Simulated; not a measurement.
MnSnF6: magnetic orders

The parent structure is MnSnF6 (space group R-3, No. 148; a = 5.437 Å, c = 14.240 Å (hexagonal axes); ferromagnetic).

Each order is relaxed in cell and atoms; arrows give the starting signs on the magnetic atoms.

Calculations: DFT with PBEsol+U (U_eff on d states: Mn 3.90 eV), PAW potentials and a 420 eV plane-wave cutoff, no spin-orbit coupling.

Notes on the quantities. energy relative to the base: σ→0; to 0.01 eV only: unlike meshes or grids.

| change | band gap | energy relative to the base | volume per atom |
|---|---|---|---|
| base | 2.71 eV | 0 meV/atom | 15.19 Å³ |
| ↑↓ start, q = (1/2, 1/2, 1/2), 16 atoms | … | 0 meV/atom | 15.19 Å³ |
| ↑↓ start, q = (0, 0, 1/2), 16 atoms | 3.01 eV | 0 meV/atom | 15.19 Å³ |
| non-magnetic | zero | +0.58 eV/atom | 12.99 Å³ |
| ↑↓ start, q = (0, 1/2, 1/2), 16 atoms | 2.86 eV | -1 meV/atom | 15.21 Å³ |

Task: Some entries are withheld; estimate them.

Result: 
- ↑↓ start, q = (1/2, 1/2, 1/2), 16 atoms, band gap: 3.05 eV

Other magnetic orders, which the real material may have, were not ruled out. No phonon test of stability was made. The gap of the ferromagnetic base joins edges of opposite spin (a spin-flip gap); in the ↑↓ orders the bands of both spins coincide. Spin-polarised in the final run: ↑↓ start, q = (1/2, 1/2, 1/2), 16 atoms, base, ↑↓ start, q = (0, 0, 1/2), 16 atoms and ↑↓ start, q = (0, 1/2, 1/2), 16 atoms; the other runs are not. The U values are a database's picks, fitted on other projectors than the ortho-atomic ones used here.
